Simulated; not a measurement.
Take C in the diamond structure (space group Fd-3m, No. 227; a = 3.572 Å) as the base. Axes: x, y, z lie along the cube axes.

Calculations: PBE (plane waves to 420 eV, PAW, no spin-orbit coupling).

Base values:

The band gap is 4.13 eV and the valence-band top at Γ comes out as 0.00, 0.00, 0.00 eV.

Perturbation: compressive biaxial strain of 0.42 % in the plane normal to [111], as in epitaxy on a mismatched substrate; the out-of-plane cell vector and the atoms relax.

Estimate the effect on the energy relative to the base.

The energy rises by 0.8 meV/atom.

How does this affect the band gap?

The band gap goes up by 0.01 eV (4.13 eV → 4.14 eV).

What does the calculation give for the valence-band top at Γ after the change?

The valence-band top at Γ (three highest levels, from the VBM) becomes 0.00, 0.00, -0.01 eV (base: 0.00, 0.00, 0.00 eV).

What happens to the out-of-plane strain?

The out-of-plane strain amounts to +0.04 %.

No phonon test of stability was made.

The program is a quantum-chemistry and plane-wave code.
